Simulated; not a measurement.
**HfN: response to strain**

Start from HfN in the rock salt structure (space group Fm-3m, No. 225; a = 4.548 Å; relaxed with 0.1 eV smearing). Axes: x, y, z lie along the cube axes.

Strains are applied to the cell and any free atomic positions relax.

Level of theory: PBE, no spin-orbit coupling.

Candidates:
(a) uniaxial strain ε_zz = +1.00 %
(b) uniaxial strain ε_zz = +2.50 %
(c) uniaxial strain ε_zz = +1.50 %
(d) uniaxial strain ε_zz = −2.00 %

Notes on the quantities. energy relative to the base: free energy F.

### Question
Order them by energy relative to the base, lowest first.

### Answer
(a) uniaxial strain ε_zz = +1.00 % (+2.0 meV/atom), (c) uniaxial strain ε_zz = +1.50 % (+4.4 meV/atom), (d) uniaxial strain ε_zz = −2.00 % (+9.1 meV/atom), (b) uniaxial strain ε_zz = +2.50 % (+12 meV/atom)

Stability against distortions was not tested. The final runs are not spin-polarised. An odd electron count without spin: HfN.
